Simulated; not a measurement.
Related cells compared by their work function (top / bottom face where they differ).

Cell A: a slab of Rh (fcc, Fm-3m) cut along (111), 33 atoms, hexagonal cell of 5.42 Å (25.4 Å²), symmetry P3m1 within 0.02 Å, 16.5 Å thick under 16 Å of vacuum, in-plane vectors held at the crystal's; planes from bottom to top: Rh4 × 8 | N; added, foreign or displaced atoms, above the top plane: N bound to 3 Rh at 1.91 Å; spin state with PBE: run without spin, k-point mesh 8×8×1.
```yaml
crystal:
  lattice:
    - [5.41940, 0.00000, 0.00000]
    - [2.70970, 4.69334, 0.00000]
    - [0.00000, 0.00000, 32.86086]
  atoms:
    - { symbol: Rh, position: [0.83341, 0.33330, 0.24488] }
    - { symbol: Rh, position: [0.33330, 0.33330, 0.24488] }
    - { symbol: Rh, position: [0.83333, 0.83333, 0.24489] }
    - { symbol: Rh, position: [0.33330, 0.83341, 0.24488] }
    - { symbol: Rh, position: [0.00001, 0.00001, 0.31081] }
    - { symbol: Rh, position: [0.49998, 0.00001, 0.31081] }
    - { symbol: Rh, position: [0.00001, 0.49998, 0.31081] }
    - { symbol: Rh, position: [0.50000, 0.50000, 0.31084] }
    - { symbol: Rh, position: [0.16667, 0.16667, 0.37777] }
    - { symbol: Rh, position: [0.66670, 0.16660, 0.37777] }
    - { symbol: Rh, position: [0.16660, 0.66670, 0.37777] }
    - { symbol: Rh, position: [0.66670, 0.66670, 0.37777] }
    - { symbol: Rh, position: [0.83319, 0.33341, 0.44542] }
    - { symbol: Rh, position: [0.33341, 0.33341, 0.44542] }
    - { symbol: Rh, position: [0.83333, 0.83333, 0.44533] }
    - { symbol: Rh, position: [0.33341, 0.83319, 0.44542] }
    - { symbol: Rh, position: [0.99987, 0.99987, 0.51279] }
    - { symbol: Rh, position: [0.50026, 0.99987, 0.51279] }
    - { symbol: Rh, position: [0.99987, 0.50026, 0.51279] }
    - { symbol: Rh, position: [0.50000, 0.50000, 0.51291] }
    - { symbol: Rh, position: [0.16667, 0.16667, 0.58042] }
    - { symbol: Rh, position: [0.66659, 0.16682, 0.58021] }
    - { symbol: Rh, position: [0.16682, 0.66659, 0.58021] }
    - { symbol: Rh, position: [0.66659, 0.66659, 0.58021] }
    - { symbol: Rh, position: [0.83279, 0.33361, 0.64690] }
    - { symbol: Rh, position: [0.33361, 0.33361, 0.64690] }
    - { symbol: Rh, position: [0.83333, 0.83333, 0.64760] }
    - { symbol: Rh, position: [0.33361, 0.83279, 0.64690] }
    - { symbol: Rh, position: [0.99595, 0.99595, 0.71683] }
    - { symbol: Rh, position: [0.50811, 0.99595, 0.71683] }
    - { symbol: Rh, position: [0.99595, 0.50811, 0.71683] }
    - { symbol: Rh, position: [0.50000, 0.50000, 0.71270] }
    - { symbol: N, position: [0.16667, 0.16667, 0.74837] }
```

Cell B: a slab of Rh (fcc, Fm-3m) cut along (111), 9 atoms, hexagonal cell of 2.71 Å (6.4 Å²), symmetry P3m1 within 0.02 Å, 16.8 Å thick under 16 Å of vacuum, in-plane vectors held at the crystal's; planes from bottom to top: Rh × 8 | N; added, foreign or displaced atoms, above the top plane: N bound to 3 Rh at 1.96 Å; spin state with PBE: run without spin, k-point mesh 20×20×1.
```
Rh8N
1.0
    2.70970     0.00000     0.00000
    1.35485     2.34667     0.00000
    0.00000     0.00000    32.86086
Rh N
8 1
Direct
  0.66667   0.66667   0.24454
  0.00000   0.00000   0.31060
  0.33333   0.33333   0.37744
  0.66667   0.66667   0.44501
  0.00000   0.00000   0.51239
  0.33333   0.33333   0.57959
  0.66667   0.66667   0.64626
  0.00000   0.00000   0.71889
  0.33333   0.33333   0.75463
```

Plane-wave PAW calculations with the program, its PAW set soft_1, cutoff 420 eV, 500 eV for r2SCAN. The structures are at rest with PBE, within the held lattices; other levels are single points on them. Neutral cells; Fermi-Dirac smearing of at most 0.10 eV in the solids, energies taken to zero width. The lattices are those relaxed with PBE, so at other levels the solids can be strained, which adds to the spread. Larger cells are relaxed from a start prepared with the learned potential CHGNet, on a coarser mesh till forces fall under 0.03 eV/Å, which some starts already meet. Cells are local rest points, mostly with their start's symmetry. No Hubbard U is applied. No correction for cell size. The runs are scalar-relativistic, without spin-orbit coupling. A dispersion term ran beside these levels; it doesn't touch the electrons. Vacuum level less Fermi level; the slabs are metallic.

Task: Give the work function (top / bottom face where they differ) (eV) at the level PBE, cell by cell.

Result: 
```csv
cell,PBE
A,5.60 / 5.15
B,7.21 / 5.13
```

With PBE the top face's value of B exceeds that of A by 1.61 eV.

Task: How do the other levels compare?

Result: 
| cell | r2SCAN |
|---|---|
| A | 5.67 / 5.14 |
| B | 7.45 / 5.13 |

With r2SCAN the top face's value of B exceeds that of A by 1.78 eV.
